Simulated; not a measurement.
## PbTiO3 (space group P4mm, No. 99)

PbTiO3 has the tetragonal space group P4mm (No. 99), Pearson symbol tP5. Cell: a = 3.838 Å, b = 3.838 Å, c = 4.784 Å, α = 90.00°, β = 90.00°, γ = 90.00°. Ti on 1b is coordinated by 1 O at 1.740 Å and 4 O at 1.992 Å. Pb on 1a is coordinated by 4 O at 2.484 Å. O1 on 1b is surrounded by 1 Ti at 1.740 Å. O2 on 2c sees 2 Ti at 1.992 Å and 2 Pb at 2.484 Å. (Neighbours: up to the widest gap in distance over summed covalent radii, below 1.35, at either atom; cation-cation and far metal-metal contacts left out.)

Level of theory: PBE (plane waves to 420 eV, PAW, spin-orbit coupling left out), earlier PAW set. k-mesh 9×9×7 (Γ-centred); smearing 0.05 eV (Fermi–Dirac).

```json
{
  "volume_per_atom": "14.10 Å³",
  "density": "7.14 g/cm³",
  "band_gap": "1.98 eV, indirect, X → Z",
  "Lowest conduction-band minima above the VBM": "Z (0, 0, 1/2) 1.98 eV; M (1/2, 1/2, 0) 2.83 eV; X (0, 1/2, 0) 2.89 eV; A (1/2, 1/2, 1/2) 2.99 eV",
  "total_energy": "-3222.998 eV/atom (σ→0; compares only within this code and set-up)"
}
```

With Pb present, leaving out spin-orbit coupling can change the band edges. No phonon test of stability was made. The final runs are not spin-polarised.

The program is a first-principles code.
